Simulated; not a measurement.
The structure below was relaxed with Kohn–Sham DFT with the PBE functional, run with PAW and 420 eV plane waves, spin-orbit coupling left out, at P = 1.5 GPa.

Space group P6₃/mmc (No. 194); a = 2.5085 Å, b = 2.5085 Å, c = 7.0225 Å, α = 90.00°, β = 90.00°, γ = 120.00°

```csv
atom,site,symmetry,x,y,z
B,2c,-6m2,0.3333,0.6667,0.2500
N,2d,-6m2,0.6667,0.3333,0.2500
```

Q: Write out a cell with all atoms.

A: 
```
BN
1.0
    2.50851     0.00000     0.00000
   -1.25426     2.17244     0.00000
    0.00000     0.00000     7.02249
B N
2 2
Direct
  0.33333   0.66667   0.25000
  0.66667   0.33333   0.75000
  0.33333   0.66667   0.75000
  0.66667   0.33333   0.25000
```
This is the conventional cell.

Each relaxation kept the symmetry of its starting cell; stability was not tested.
